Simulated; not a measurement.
The starting structures come from a database of crystals and need not be the phases stable at ambient conditions.

 Where the default PAW files enter, the runs use the earlier of the program's two default sets.

Data:

```yaml
crystal:
  lattice:
    - [5.28485, 0.00000, 0.00000]
    - [2.64242, 4.57681, 0.00000]
    - [2.64243, 1.52560, 4.84596]
  atoms:
    - { symbol: Li, position: [0.63781, 0.63781, 0.08657] }
    - { symbol: Li, position: [0.36219, 0.36219, 0.91343] }
    - { symbol: Nb, position: [0.85560, 0.85560, 0.43319] }
    - { symbol: Nb, position: [0.14440, 0.14440, 0.56681] }
    - { symbol: O, position: [0.78391, 0.43784, 0.73241] }
    - { symbol: O, position: [0.21609, 0.56216, 0.26759] }
    - { symbol: O, position: [0.43784, 0.04584, 0.73241] }
    - { symbol: O, position: [0.56216, 0.95416, 0.26759] }
    - { symbol: O, position: [0.04584, 0.78391, 0.73241] }
    - { symbol: O, position: [0.95416, 0.21609, 0.26759] }
```

Space group of this cell: R-3. The cell is taken as given; by r2SCAN its mean pressure is -8.9 GPa.

Level of theory: r2SCAN (plane waves, PAW).

The current runs along the normal of the first two printed vectors; no spin-orbit coupling. Scaled by the factor s: all lengths (ions clamped). The meshes follow the cell: 8×8×8 and 12×12 across at s = 0.98, 8×8×8 and 12×12 across at s = 1.00, 8×8×8 and 6×6 across at s = 1.02.

| s | mean pressure (GPa) | slowest mid-gap decay constant κ (1/Å) |
|---|---|---|
| 0.98 | 2.5 | ? |
| 1.00 | -8.9 | 0.492 |
| 1.02 | -17.3 | 0.480 |

Q: Take the slope of the slowest mid-gap decay constant κ against ln s from the two given rows, extrapolate to s = 0.98, and say what the run there gives.

A: Slope = (0.480 − 0.492) / ln 1.02 = -0.606 1/Å. The line gives 0.492 + (-0.606) × ln 0.98 = 0.504 1/Å. The run gives 0.505 1/Å, which agrees with the line within the rounding of the table's values.
